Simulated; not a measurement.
Structure of amorphous C72 (periodic cell): The frame is taken from the quench, at a set temperature of 300 K (mean kinetic temperature of the stretch 480 K), run with the CHGNet potential and a short-range wall. The volume is set by the preparation, not predicted. It is a model cell: composition and starting density were chosen by hand, and all elements were melted together. The stretch lasted under a few ps.

```yaml
crystal:
  lattice:
    - [8.44676, 0.00000, 0.00000]
    - [0.00000, 8.44676, 0.00000]
    - [0.00000, 0.00000, 8.44676]
  atoms:
    - { symbol: C, position: [0.74223, 0.43016, 0.84618] }
    - { symbol: C, position: [0.57597, 0.91866, 0.02602] }
    - { symbol: C, position: [0.15080, 0.23829, 0.55052] }
    - { symbol: C, position: [0.38211, 0.90773, 0.49718] }
    - { symbol: C, position: [0.88365, 0.85950, 0.05203] }
    - { symbol: C, position: [0.47295, 0.33735, 0.77892] }
    - { symbol: C, position: [0.12860, 0.31728, 0.22423] }
    - { symbol: C, position: [0.88613, 0.65333, 0.25437] }
    - { symbol: C, position: [0.02440, 0.32470, 0.49563] }
    - { symbol: C, position: [0.54820, 0.59891, 0.71080] }
    - { symbol: C, position: [0.38104, 0.09638, 0.89597] }
    - { symbol: C, position: [0.23011, 0.11146, 0.82942] }
    - { symbol: C, position: [0.41917, 0.16156, 0.40613] }
    - { symbol: C, position: [0.40929, 0.61191, 0.62423] }
    - { symbol: C, position: [0.71311, 0.44504, 0.27339] }
    - { symbol: C, position: [0.42201, 0.96324, 0.01533] }
    - { symbol: C, position: [0.00973, 0.37747, 0.33853] }
    - { symbol: C, position: [0.89063, 0.28020, 0.06855] }
    - { symbol: C, position: [0.19655, 0.02470, 0.16510] }
    - { symbol: C, position: [0.27749, 0.44015, 0.21459] }
    - { symbol: C, position: [0.22151, 0.22873, 0.70300] }
    - { symbol: C, position: [0.63977, 0.00461, 0.34471] }
    - { symbol: C, position: [0.96063, 0.58975, 0.99014] }
    - { symbol: C, position: [0.80475, 0.33894, 0.68995] }
    - { symbol: C, position: [0.92158, 0.00609, 0.11729] }
    - { symbol: C, position: [0.34279, 0.71134, 0.13407] }
    - { symbol: C, position: [0.09475, 0.50869, 0.03541] }
    - { symbol: C, position: [0.23878, 0.98664, 0.50310] }
    - { symbol: C, position: [0.70003, 0.84808, 0.29686] }
    - { symbol: C, position: [0.66266, 0.29225, 0.33075] }
    - { symbol: C, position: [0.78179, 0.17362, 0.70816] }
    - { symbol: C, position: [0.60380, 0.80908, 0.15890] }
    - { symbol: C, position: [0.89581, 0.05162, 0.66235] }
    - { symbol: C, position: [0.42343, 0.42378, 0.28526] }
    - { symbol: C, position: [0.77330, 0.28698, 0.95429] }
    - { symbol: C, position: [0.68340, 0.15366, 0.86214] }
    - { symbol: C, position: [0.67998, 0.97134, 0.89256] }
    - { symbol: C, position: [0.91678, 0.39724, 0.59974] }
    - { symbol: C, position: [0.97070, 0.55250, 0.61359] }
    - { symbol: C, position: [0.49265, 0.28864, 0.34670] }
    - { symbol: C, position: [0.17532, 0.14561, 0.26944] }
    - { symbol: C, position: [0.85932, 0.79417, 0.51844] }
    - { symbol: C, position: [0.24253, 0.14964, 0.43167] }
    - { symbol: C, position: [0.51168, 0.19124, 0.84782] }
    - { symbol: C, position: [0.10788, 0.89085, 0.54177] }
    - { symbol: C, position: [0.87202, 0.49286, 0.29912] }
    - { symbol: C, position: [0.18684, 0.74270, 0.56578] }
    - { symbol: C, position: [0.58621, 0.45454, 0.77972] }
    - { symbol: C, position: [0.50235, 0.67638, 0.17769] }
    - { symbol: C, position: [0.09990, 0.04078, 0.89877] }
    - { symbol: C, position: [0.79681, 0.71568, 0.79762] }
    - { symbol: C, position: [0.84906, 0.14091, 0.18201] }
    - { symbol: C, position: [0.13236, 0.59124, 0.61458] }
    - { symbol: C, position: [0.27895, 0.50655, 0.64379] }
    - { symbol: C, position: [0.35222, 0.75726, 0.55904] }
    - { symbol: C, position: [0.87256, 0.68808, 0.63653] }
    - { symbol: C, position: [0.72206, 0.14841, 0.29035] }
    - { symbol: C, position: [0.08072, 0.03040, 0.05667] }
    - { symbol: C, position: [0.31591, 0.36480, 0.71991] }
    - { symbol: C, position: [0.31922, 0.89049, 0.11537] }
    - { symbol: C, position: [0.23760, 0.57415, 0.12443] }
    - { symbol: C, position: [0.81165, 0.75373, 0.36705] }
    - { symbol: C, position: [0.55363, 0.53168, 0.24618] }
    - { symbol: C, position: [0.50092, 0.01798, 0.42581] }
    - { symbol: C, position: [0.94339, 0.93746, 0.55881] }
    - { symbol: C, position: [0.95585, 0.99030, 0.81015] }
    - { symbol: C, position: [0.92233, 0.71626, 0.10587] }
    - { symbol: C, position: [0.84233, 0.87505, 0.88785] }
    - { symbol: C, position: [0.83230, 0.57122, 0.89252] }
    - { symbol: C, position: [0.62416, 0.73927, 0.73688] }
    - { symbol: C, position: [0.58527, 0.88426, 0.77396] }
    - { symbol: C, position: [0.04877, 0.33962, 0.07385] }
```

These are PBE, scalar-relativistic without spin-orbit coupling (plane waves to 420 eV, PAW) values and carry that method's errors. Sampling: one k-point at (1/4, 1/4, 1/4); Fermi-Dirac width 0.05 eV; no spin polarisation.

**Question.** What static pressure (without the ions' kinetic part) does the frame have on this sampling and cutoff?

**Answer.** 13.05 GPa

**Question.** List the forces that the calculation returns.

**Answer.** 
| atom | Fx | Fy | Fz |
|---|---|---|---|
| C1 | 2.68 | -2.00 | -0.57 |
| C2 | 1.07 | -1.38 | 1.95 |
| C3 | -0.99 | -0.73 | -1.17 |
| C4 | 2.35 | 1.15 | 0.19 |
| C5 | 0.36 | 0.45 | 0.35 |
| C6 | -0.55 | -0.72 | 0.66 |
| C7 | 2.03 | -0.50 | 0.04 |
| C8 | 1.26 | 0.88 | -0.09 |
| C9 | -0.08 | -0.84 | -1.96 |
| C10 | -1.48 | -1.36 | -1.49 |
| C11 | 2.03 | -1.42 | 1.91 |
| C12 | 1.64 | 1.74 | -1.82 |
| C13 | -0.79 | 0.21 | 0.73 |
| C14 | -1.11 | 0.79 | -0.31 |
| C15 | -1.33 | 0.73 | 2.15 |
| C16 | -0.64 | 2.24 | -2.31 |
| C17 | -1.33 | 0.22 | 1.16 |
| C18 | -0.19 | -1.91 | -0.07 |
| C19 | 2.17 | -1.22 | 1.75 |
| C20 | -0.68 | -0.79 | 0.64 |
| C21 | -0.53 | 0.47 | 2.37 |
| C22 | 2.30 | 0.11 | 0.34 |
| C23 | -0.13 | 1.68 | 0.09 |
| C24 | -1.27 | -2.61 | 1.47 |
| C25 | -1.22 | 2.81 | 1.70 |
| C26 | -1.79 | 0.95 | 0.14 |
| C27 | -0.42 | -2.10 | 0.41 |
| C28 | -1.12 | 1.32 | -1.01 |
| C29 | 0.01 | 0.98 | -0.86 |
| C30 | -2.31 | 0.64 | -1.10 |
| C31 | -0.77 | 0.44 | -0.12 |
| C32 | 1.64 | 0.13 | -1.19 |
| C33 | -0.66 | 2.27 | 1.85 |
| C34 | 1.82 | 1.71 | -1.07 |
| C35 | -0.57 | 0.55 | -0.67 |
| C36 | 0.31 | -1.79 | 0.89 |
| C37 | 0.21 | 0.07 | 0.26 |
| C38 | 1.46 | 2.45 | 0.12 |
| C39 | 0.52 | 0.42 | 0.66 |
| C40 | 1.17 | -0.03 | 1.11 |
| C41 | 1.91 | 1.11 | 1.29 |
| C42 | -0.49 | -0.40 | 0.71 |
| C43 | 0.85 | -2.31 | 0.22 |
| C44 | -1.26 | 0.55 | -0.41 |
| C45 | 0.62 | 0.52 | -0.12 |
| C46 | 0.12 | -2.41 | -0.96 |
| C47 | -1.90 | 0.26 | 0.47 |
| C48 | -0.50 | 1.62 | 0.00 |
| C49 | 0.76 | 0.68 | -0.09 |
| C50 | -3.81 | -2.05 | -3.63 |
| C51 | 1.01 | 1.04 | 0.52 |
| C52 | 1.26 | -1.21 | -1.78 |
| C53 | 0.53 | 0.11 | -1.02 |
| C54 | 0.47 | 0.35 | 0.23 |
| C55 | -0.40 | -1.49 | -0.26 |
| C56 | -0.42 | -0.08 | 1.48 |
| C57 | 0.25 | -2.46 | 0.27 |
| C58 | -1.66 | -0.79 | -2.32 |
| C59 | 0.42 | -1.13 | -0.17 |
| C60 | -3.32 | -0.90 | 1.34 |
| C61 | -1.40 | -1.21 | -0.05 |
| C62 | -0.84 | 1.80 | -2.92 |
| C63 | -0.20 | -0.64 | 0.00 |
| C64 | -2.23 | -1.02 | 0.93 |
| C65 | 1.53 | -0.97 | -1.62 |
| C66 | 2.07 | 0.46 | 1.23 |
| C67 | 0.96 | -2.75 | 0.82 |
| C68 | -0.31 | 1.43 | -1.48 |
| C69 | -0.73 | -0.10 | -0.87 |
| C70 | 2.82 | 0.51 | 2.25 |
| C71 | -1.05 | 1.61 | -0.72 |
| C72 | -0.18 | 3.86 | -0.47 |
(forces in eV/Å)
